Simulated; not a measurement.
The reference is WSe2 in the 2H-MoS2 type structure (space group P6_3/mmc, No. 194; a = 3.279 Å, c = 12.786 Å; layered, stacked along the Cartesian z axis). Axes: x lies along a and z along c of the hexagonal cell.

(Cell as relaxed with PBE-D3(BJ).)

Levels (PAW): PBE-D3(BJ) (420 eV, no spin-orbit coupling); r2SCAN+rVV10 (500 eV, no spin-orbit coupling).

Each level relaxes its own structure.

```
base                 PBE-D3(BJ)  r2SCAN+rVV10
-------------------  ----------  ------------
volume per atom        19.84 Å³      20.67 Å³
lattice parameter a     3.279 Å       3.300 Å
band gap                0.87 eV       1.12 eV
```

Modification: compressive biaxial strain of 0.44 % in the plane normal to [001], as in epitaxy on a mismatched substrate; the out-of-plane cell vector and the atoms relax.

```
quantity                                           PBE-D3(BJ)  r2SCAN+rVV10
-----------------------------  ------------------------------  ------------
band gap                                              0.88 eV           ___
gap character                  indirect, Γ → K–Γ (47 % along)           ___
shortest interatomic distance                         2.531 Å           ___
```

**Question.** Predict the r2SCAN+rVV10 column.

**Answer.** 
- band gap, r2SCAN+rVV10: 1.14 eV
- gap character, r2SCAN+rVV10: indirect, Γ → a point about halfway along K–Γ
- shortest interatomic distance, r2SCAN+rVV10: 2.528 Å

PBE-D3(BJ)'s band gap lies 0.26 eV below r2SCAN+rVV10's; they agree on the gap character, with the conduction-band minimum in the same valley between K and Γ; PBE-D3(BJ)'s shortest interatomic distance lies 0.0037 Å above r2SCAN+rVV10's (0.1 %). Neither level is exact; r2SCAN+rVV10 is the comparison here, not a measurement.

With W present, leaving out spin-orbit coupling can change the band edges. Whether these cells are dynamically stable was not tested.
